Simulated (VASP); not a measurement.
# TiSe2: energy against strain

TiSe2 (1T layered, P-3m1, 23.732 Å³/atom and stress up to 0.12 GPa in the relaxed cell, c along z) under an equal strain ε along x and y, with z held. PBE in VASP (plane waves, PAW), 480 eV, 14×14×8 Γ-centred mesh, Methfessel-Paxton smearing 0.10 eV; ions are relaxed, or left where forces stay under 0.02 eV/Å, within the symmetry of each cell. Against the start cell, which lies near the measured one, the relaxed cell differs by 9.2 % in volume and 9.1 % in c; the values below rest on it.

Here s stands for strain and y for E less E0.

| strain (%) | E less E0 (meV/atom) |
|---|---|
| -3.00 | ? |
| -1.50 | 3.89 |
| -1.00 | 1.77 |
| -0.50 | 0.51 |
| 0.00 | 0.00 |
| 0.50 | 0.24 |
| 1.00 | 1.21 |

Taking a parabola for y over the 6 complete rows: Least squares gives y = -0.016 - 0.2911·s + 1.5321·s². Residuals (row less fit): 0.022, -0.037, -0.003, 0.016, 0.019, -0.015; standard error 0.030 (degrees of freedom: 3). Twice the quadratic coefficient over the volume, 2 × 1.5321 meV × 10⁴ × 0.1602 / 23.732 Å³, is the elastic constants 2(C11 + C12) = about 210 GPa.

**Question.** Estimate the missing y (s = -3.00); what did the run itself give?

**Answer.** y = -0.016 - 0.2911 × (-3.0) + 1.5321 × (-3.0)² = 14.646 meV/atom. The calculation gives 16.53 meV/atom, 1.884 meV/atom above the prediction (11.4 % of the range of y in the table). The row lies outside the fitted rows, so this is an extrapolation. From the scatter of the fitted rows alone, a prediction at this place has a standard error of 0.144 meV/atom, so the miss is 13.1 times that.

A polynomial of degree 3 through the 11 other runs of the series gives 16.00 there, so most of the miss is curvature that the fit leaves out. In a metal these values are sensitive to mesh and smearing; energies are taken to zero smearing, stresses follow the free energy. The runs aren't spin-polarised. For TiSe2: without a dispersion term in the relaxation, distances and binding between the weakly bound layers, chains or molecules are unreliable, and so is what depends on them. Rows are the converged runs of the series near zero and its far end, less any whose ions stayed unrelaxed beside relaxed ones; series whose fitted rows scatter by over a few per cent of the range, as at a crossing or softening among them, aren't shown in this form. Most that stay on the fit to the last digits aren't either.
